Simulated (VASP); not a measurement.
# NbN: transverse stress against strain

NbN (rock salt, Fm-3m, 10.783 Å³/atom and stress up to 0.13 GPa in the relaxed cell, cube axes along x, y and z) under an equal strain ε along x and y, with z held. PBE in VASP (plane waves, PAW), 600 eV, 18×18×18 Γ-centred mesh, Methfessel-Paxton smearing 0.10 eV; ions are relaxed, or left where forces stay under 0.02 eV/Å, within the symmetry of each cell. Stress is positive for a compressed cell.

Here s stands for strain and y for stress zz.

```
strain (%)  stress zz (GPa)
----------  ---------------
-1.50                  4.35
-1.00                  2.90
-0.50                  1.39
0.00                  -0.13
0.50                  -1.59
1.00                  -3.01
1.50                  -4.33
3.00                      ?
```

Taking a straight line for y over the 7 complete rows: Means: s 0, y -0.060. About the means, the sum of products is -20.420 and the sum of squares of s is 7.0000; the slope is their ratio. Least squares gives y = -0.060 - 2.9171·s. Residuals (row less fit): 0.034, 0.043, -0.009, -0.070, -0.071, -0.033, 0.106; standard error 0.071 (degrees of freedom: 5). The slope gives the elastic constant 2C12 = about 290 GPa.

### Question
What does the fit predict for y at s = 3.00, and how far is the calculated value from it?

### Answer
y = -0.060 - 2.9171 × 3.0 = -8.811 GPa. The calculation gives -7.67 GPa, 1.141 GPa above the prediction (9.5 % of the range of y in the table). The row lies outside the fitted rows, so this is an extrapolation. From the scatter of the fitted rows alone, a prediction at this place has a standard error of 0.111 GPa, so the miss is 10.3 times that.

A polynomial of degree 2 through the 12 other runs of the series gives -7.99 there, so most of the miss is curvature that the fit leaves out. In a metal these values are sensitive to mesh and smearing; energies are taken to zero smearing, stresses follow the free energy. The runs aren't spin-polarised. NbN is here the cubic δ form, which competes with hexagonal ones. For NbN: vASP warned that the highest band is occupied, so more bands are needed. Rows are the converged runs of the series near zero and its far end, less any whose ions stayed unrelaxed beside relaxed ones; series whose fitted rows scatter by over a few per cent of the range, as at a crossing or softening among them, aren't shown in this form. Most that stay on the fit to the last digits aren't either.
